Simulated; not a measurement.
A structure of WSe2 on TaS2 (TaS2 trigonal-prismatic (1H); WSe2 trigonal-prismatic (1H); layers strained to one cell) off equilibrium:

```yaml
crystal:
  lattice:
    - [3.31285, 0.00000, 0.00000]
    - [-1.65642, 2.86901, 0.00000]
    - [0.00000, 0.00000, 27.60000]
  atoms:
    - { symbol: S, position: [0.66667, 0.33333, 0.32609] }
    - { symbol: Ta, position: [0.33333, 0.66667, 0.38297] }
    - { symbol: S, position: [0.66667, 0.33333, 0.43986] }
    - { symbol: Se, position: [0.33333, 0.66667, 0.55217] }
    - { symbol: W, position: [0.00000, 0.00000, 0.61304] }
    - { symbol: Se, position: [0.33333, 0.66667, 0.67391] }
```

These are PBE (plane waves to 420 eV, PAW) values and carry that method's errors. Spin–orbit coupling is left out; the runs are not spin-polarised. Its k-point mesh 15×15×1, Fermi–Dirac width 0.05 eV. A dipole correction is on.

Task: What forces act on the atoms (eV/Å, in the order given)?

Result: 
```json
[
 {"atom": "S1", "Fx": "0.000", "Fy": "0.000", "Fz": "-0.031"},
 {"atom": "Ta2", "Fx": "0.000", "Fy": "0.000", "Fz": "-0.026"},
 {"atom": "S3", "Fx": "0.000", "Fy": "0.000", "Fz": "-0.068"},
 {"atom": "Se4", "Fx": "0.000", "Fy": "0.000", "Fz": "0.066"},
 {"atom": "W5", "Fx": "0.000", "Fy": "0.000", "Fz": "0.016"},
 {"atom": "Se6", "Fx": "0.000", "Fy": "0.000", "Fz": "0.043"}
]
```
